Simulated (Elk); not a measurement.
## Short convergence ladders for Ta (Im-3m, 1 atom in the cell)

```
Ta
1.0
   -1.65825     1.65825     1.65825
    1.65825    -1.65825     1.65825
    1.65825     1.65825    -1.65825
Ta
1
Cartesian
  0.00000   0.00000   0.00000
```

Base method: PBE, all-electron FP-LAPW, Elk's shipped species files, APW+lo basis with extra local orbitals in Elk.

Base settings: xctype = 20; rgkmax = 8; stype = 3; swidth = 0.00367493 Ha; ngridk = 7 7 7; gmaxvr = 16 1/bohr; nxlo = 2; lorbcnd = true; rmtscf = 0.91; lmaxi = 2.

**The width of Gaussian smearing**

In this ladder: stype = 0; ngridk = 12 12 12.

Narrow widths need finer meshes than wide ones, so the last steps can hold mesh noise.

Only quantities that move along the ladder and can be compared are tabulated; pressure and forces are left out, as mesh noise rules them at narrow widths.

```csv
swidth,total energy (no entropy term) less the last step's (meV/atom)
0.0367493 Ha,225.19
0.0183747 Ha,66.12
0.0110248 Ha,26.21
0.00734986 Ha,11.55
0.00367493 Ha,2.60
0.00183747 Ha,0.00
```

Widest swidth that holds the total energy (no entropy term) within 5 meV/atom: not settled: the last two steps still differ by 2.6 meV/atom, over half the tolerance, so the ladder does not show it.

**The SCF threshold**

Moved along: epsengy.

The mesh stays at the base's, so the ladder's end is converged at best in this setting alone.

Only quantities that move along the ladder and can be compared are tabulated.

| epspot | free energy less the last step's (meV/atom) |
|---|---|
| 3.7e-05 Ha | -2.27 |
| 3.7e-06 Ha | -0.06 |
| 3.7e-07 Ha | 0.05 |
| 3.7e-08 Ha | 0.01 |
| 3.7e-09 Ha | 0.00 |

Coarsest epspot that holds the free energy within 1 meV/atom of the last step, with all finer ones: 3.7e-06 Ha; the step before is off by 2.3 meV/atom.

On the base run: the starting cell has typed, rounded lattice constants, without a prior relaxation at this level. Its lattice was rescaled by up to half a per cent. Spin polarisation is off. Values depend on the basis (sphere radii, cutoffs, local orbitals), which need not be converged.

Left out of this page: 2 runs of the series outside the window shown, repeating another row's setting, or not comparable; 5 runs of the series failed or unconverged.
